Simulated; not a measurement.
How far a parabola holds: energy against volume of zinc-blende ZnO (metastable phase)

Zinc-blende ZnO (metastable phase), treated with r²SCAN (plane waves, PAW). Settings: plane-wave cutoff 560 eV, 12×12×12 k mesh, Fermi–Dirac smearing 0.01 eV, scalar-relativistic PAW data made under PBE. The cell has no free parameter but its volume, all volumes share cutoff and mesh, and the runs aren't spin-polarised. Energies are free energies at the run's smearing, counted from the lowest row; static lattice.

| V (Å³/atom) | E (meV/atom) |
|---|---|
| 11.323 | 9.51 |
| 11.559 | 2.30 |
| 11.795 | 0.00 |
| 12.031 | 2.13 |
| 12.267 | 8.24 |
| 12.503 | ? |

**Question.** Using a parabola, estimate the missing E at V = 12.503 from the other rows, showing the fit.

**Answer.** With u = V - 11.79, the rows have u = -0.46700, -0.23100, 0.00500, 0.24100, 0.47700. Least squares gives E = 0.004 - 1.547·u + 39.846·u². Residuals (row less fit): 0.094, -0.188, 0.003, 0.185, -0.092; standard error 0.208 (degrees of freedom: 2). The fitted curve has its minimum at V = 11.8, where E = -0.01. Its curvature is d²E/dV² = 2 × 39.846 meV/Å⁶, so B = V0·d²E/dV² × 0.1602 = 151 GPa. At the withheld row, u = 0.71300, so E = 0.004 - 1.547 × 0.71300 + 39.846 × 0.71300² = 19.157 meV/atom. The calculation gives 17.92 meV/atom, 1.237 meV/atom below the prediction (6.9 % of the range of E in the table). The row lies outside the fitted rows, so this is an extrapolation. From the scatter of the fitted rows alone, a prediction at this place has a standard error of 0.492 meV/atom, so the miss is 2.5 times that.

The residuals are curvature that a parabola lacks, not noise. A solid that stiffens under compression and softens on expansion lies above the parabola at the compressed end and under it at the expanded end, as this row does. A third-order Birch-Murnaghan fit to the whole scan has B0 = 150 GPa. Only scans are tabulated whose curvature falls smoothly with volume, and where the parabola meets the shown rows within 5 % of their range and misses the end by 0.1 meV or more.
